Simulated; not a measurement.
## A computed series for TlSe: pressure series

The parent structure is TlSe (space group I4/mcm, No. 140; a = 7.944 Å, c = 6.969 Å).

Cell and atoms are relaxed at each pressure.

Method: PBEsol, without spin-orbit coupling.

```
pressure (GPa)  volume per atom (Å³/atom)
--------------  -------------------------
-2                                 30.213
-1                                 28.645
0                                  27.490
0.3                                27.191
0.7                                26.820
1.5                                26.171
5                                  24.077
7.5                                     ?
10                                 22.164
```

Task: Fit the third-order Birch–Murnaghan form P(V) = (3B₀/2)[(V₀/V)^(7/3) − (V₀/V)^(5/3)]·[1 + (3/4)(B₀′ − 4)((V₀/V)^(2/3) − 1)] (squares taken in P) to the rows shown and predict the withheld row.

Result: Least squares on the printed values gives V₀ = 27.490 Å³/atom, B₀ = 26.9 GPa, B₀′ = 5.0; this predicts 23.015 Å³/atom, and the run gives 23.029 Å³/atom, 0.014 higher.

Load acts through the strain it causes; cell and atoms are relaxed under it. Stability against distortions was not tested. No other phases were tried under pressure. All final runs are without spin polarisation.
